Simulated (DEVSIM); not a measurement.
Simulated with DEVSIM: 1D drift-diffusion, Boltzmann statistics, complete ionisation; no tunnelling, impact ionisation, image-force lowering or self-heating.

Device: abrupt In0.49Ga0.51P p-n junction, at 350 K.

```
layer (left to right)       material  thickness (μm)  Nd (cm⁻³)  Na (cm⁻³)  τn (s)  τp (s)
---------------------  -------------  --------------  ---------  ---------  ------  ------
1                      In0.49Ga0.51P            15.0          -       1e17  6.8e-9  6.8e-9
2                      In0.49Ga0.51P            2.30     1.4e16          -  6.8e-9  6.8e-9
```

Left contact: ohmic. Right contact: ohmic. Voltage is applied to the left contact. Recombination: SRH at mid-gap, Auger. Mobility is μmin + (μ − μmin)/(1 + (N/Nref)^α).

The device is made up for the run: typed textbook-type constants, with dimensions and the other settings drawn at random. Values at 300 K; Nc and Nv go as T^1.5, mobilities as T to minus their exponent, the gap by Varshni's rule with the affinity fixed.

```csv
parameter,In0.49Ga0.51P
gap (eV),1.89
affinity (eV),4
permittivity,11.8
Nc (cm⁻³),9e17
Nv (cm⁻³),1.3e19
μn (cm²/Vs),1500
μp (cm²/Vs),80
"μn,min",400
"μp,min",15
"Nref,n",2e16
"Nref,p",1.5e17
αn,0.7
αp,0.8
T exponent of μn,1.66
T exponent of μp,2
Cn (cm⁶/s),3e-30
Cp (cm⁶/s),3e-30
Varshni α (eV/K),0.0005
Varshni β (K),250
```

One input was changed, with this effect: dark forward voltage at 1 A/cm² 1.403 → 1.348 V; largest field in the device at zero bias 76000 → 28000 V/cm; potential step across the device at zero bias 1.583 → 1.514 V; dark forward voltage at 100 A/cm² 1.735 → 1.742 V.

Which change was it?
(A) doping Nd of layer 2 1.4e+16 → 1.4e+15 cm^-3
(B) temperature 350 → 500 K
(C) constant mobility in place of the doping-dependent one
(D) Auger recombination switched off
(E) thickness of layer 1 15 → 5.2 μm

A, doping Nd of layer 2 1.4e+16 → 1.4e+15 cm^-3
